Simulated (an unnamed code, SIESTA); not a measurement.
An unnamed-code input for a self-consistent single point of PbF4 (I4/mmm, 5 atoms in the cell) (DFT, PBEsol with spin-orbit coupling, plane waves, PAW files made with PBE):

Unnamed-code input:
```yaml
crystal:
  lattice:
    - [-2.175087, 2.175087, 3.984936]
    - [2.175087, -2.175087, 3.984936]
    - [2.175087, 2.175087, -3.984936]
  atoms:
    - { symbol: Pb, position_ang: [0.000000, 0.000000, 0.000000] }
    - { symbol: F, position_ang: [0.000000, -0.000000, 5.962660] }
    - { symbol: F, position_ang: [0.000000, -0.000000, 2.007212] }
    - { symbol: F, position_ang: [0.000000, 2.175087, 0.000000] }
    - { symbol: F, position_ang: [2.175087, 0.000000, 0.000000] }
kpoints:
  mp_grid:
    grid: [6, 6, 6]
hamiltonian:
  xc: pbesol
  pseudopotentials:
    paw: { folder: ./paw }
    kind: paw_fr
magnetization:
  noncollinear: true
  spin_orbit: true
scf:
  occupations:
    method: fixed
output:
  forces: true
  eigenvalues: true
  stress: true
```

Translate this input to SIESTA.

One input that does it (others would too):

```
# files in the folder: Pb.psml F.psml (PseudoDojo PBEsol fully relativistic)
SystemName  PbF4
SystemLabel PbF4

NumberOfAtoms                5
NumberOfSpecies              2
%block ChemicalSpeciesLabel
  1 82 Pb
  2 9 F
%endblock ChemicalSpeciesLabel
LatticeConstant              1.0 Ang
%block LatticeVectors
    -2.175087000    2.175087000    3.984936000
     2.175087000   -2.175087000    3.984936000
     2.175087000    2.175087000   -3.984936000
%endblock LatticeVectors
AtomicCoordinatesFormat      Ang
%block AtomicCoordinatesAndAtomicSpecies
     0.000000000    0.000000000    0.000000000  1
     0.000000000   -0.000000000    5.962659737  2
     0.000000000   -0.000000000    2.007212263  2
     0.000000000    2.175087000    0.000000000  2
     2.175087000    0.000000000    0.000000000  2
%endblock AtomicCoordinatesAndAtomicSpecies

XC.functional                GGA
XC.authors                   PBEsol
PAO.BasisSize                DZP
PAO.EnergyShift              0.01 Ry
MeshCutoff                   350 Ry
%block kgrid.MonkhorstPack
    6   0   0  0.0
    0   6   0  0.0
    0   0   6  0.0
%endblock kgrid.MonkhorstPack
OccupationFunction           FD
ElectronicTemperature        10 K
Spin                         spin-orbit
%block DM.InitSpin
  1 0.00 0.00 0.00
  2 0.00 0.00 0.00
  3 0.00 0.00 0.00
  4 0.00 0.00 0.00
  5 0.00 0.00 0.00
%endblock DM.InitSpin

MaxSCFIterations             150
SCF.Mixer.Method             Pulay
SCF.Mixer.Weight             0.2
SCF.Mixer.History            8
SCF.DM.Tolerance             1.0E-04
Diag.ParallelOverK           true
WriteForces                  true
Charge.Mulliken              end
```

Basis, cutoffs, solver keys and any potentials are the target program's own. This input uses DFT, GGA PBEsol with spin-orbit coupling, numerical atomic orbitals DZP, PseudoDojo PBEsol fully relativistic norm-conserving potentials (rewritten from UPF to PSML).

The starting cell comes from a database of computed structures (which also holds hypothetical and non-ambient phases and stackings), without a prior relaxation at this level. Its lattice was rescaled by a random factor within 2.5 % of one.
